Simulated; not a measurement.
Consider the following.

```
CELL_PARAMETERS angstrom
      1.87643    -5.66095     0.00000
      1.87643     5.66095     0.00000
      0.00000     0.00000     4.31886
ATOMIC_POSITIONS crystal
  Pb 0.85434 0.14566 0.25000
  O  0.23612 0.76388 0.25000
  O  0.76388 0.23612 0.75000
  Pb 0.14566 0.85434 0.75000
```

A single point on PbO with a change (one layer a cell, next layer shifted by [1/2, 0], start Cmcm), its geometry relaxed with PBE-D3(BJ).

Calculations: PBE, with spin-orbit coupling. Γ-centred 9×9×8 mesh, Fermi–Dirac width 0.05 eV.

Predict the band gap.

1.85 eV.

What gap character (in this cell's own zone, which can be folded) does the calculation give?

Indirect, k = (0.111, 0.111, 0) in the run's primitive reciprocal basis → Y.

What smallest direct gap does the calculation give?

2.05 eV.

Estimate the width of the top valence band.

1.51 eV.

Single points use the geometry relaxed with PBE-D3(BJ). Whether these cells are dynamically stable was not tested. The cell was made from PbO (space group P4/nmm, No. 129; layered, stacked along the Cartesian z axis there, but along y in the cell above) by this change: the layers are restacked (one layer a cell, next layer shifted by [1/2, 0], start Cmcm; a/√3 is a third of the long diagonal of a hexagonal layer's cell, and shifts in brackets are in units of the in-plane vectors) and relaxed.
